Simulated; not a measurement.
Start from TlF (space group Pbcm, No. 57; a = 6.0513 Å, b = 5.5361 Å, c = 5.0322 Å). Axes: x, y, z lie along a, b, c of the conventional cell.

The values are results of PBEsol (PAW; 420 eV plane waves; spin-orbit coupling left out), not measurements.

Base values:

| Item | Result |
|---|---|
| Pressure | 0.00 GPa |
| Shortest interatomic distance | 2.445 Å |

Now apply this change: tensile biaxial strain of 4.54 % in the plane normal to [001], as in epitaxy on a mismatched substrate; the out-of-plane cell vector and the atoms relax.

### Question
What does the calculation give for the pressure after the change?

### Answer
The pressure (mean of the normal stresses, compression positive) goes from zero to -0.35 GPa.

### Question
Estimate the effect on the shortest interatomic distance.

### Answer
The shortest interatomic distance grows by 0.006 Å, from 2.445 Å to 2.451 Å.

### Question
What does the calculation give for the out-of-plane strain after the change?

### Answer
The out-of-plane strain comes out as -2.41 %.

No phonon test of stability was made.
